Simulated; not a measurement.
The reference is NiPt (space group P4/mmm, No. 123; a = 2.6814 Å, c = 3.5706 Å; ferromagnetic; a cell from a computed database, its experimental status unchecked; relaxed with 0.1 eV smearing). Axes: x, y, z lie along a, b, c of the conventional cell.

The values are results of plane-wave PAW DFT at the PBEsol level (unnamed code 420 eV), scalar-relativistic without spin-orbit coupling, not measurements.

It is then changed as follows: uniaxial strain ε_zz = +1.18 %, all other strain components held at zero, atoms relaxed at fixed cell.

### Question
Predict the stress tensor and what it implies for the stiffness.

### Answer
Stress of the strained cell less that of the base (GPa, compression positive):
```
   -2.2     0.0     0.0
    0.0    -2.2     0.0
    0.0     0.0    -3.5
```

Then −Δσ_ii/ε with ε = 0.0118 gives relaxed-ion elastic constants: C33 ≈ 293 GPa, C13 ≈ 188 GPa and C23 ≈ 188 GPa.

The magnetic state is the one reached from the starting moments; the real material's order can differ, and small cells can't hold many antiferromagnetic ones. No phonon test of stability was made.
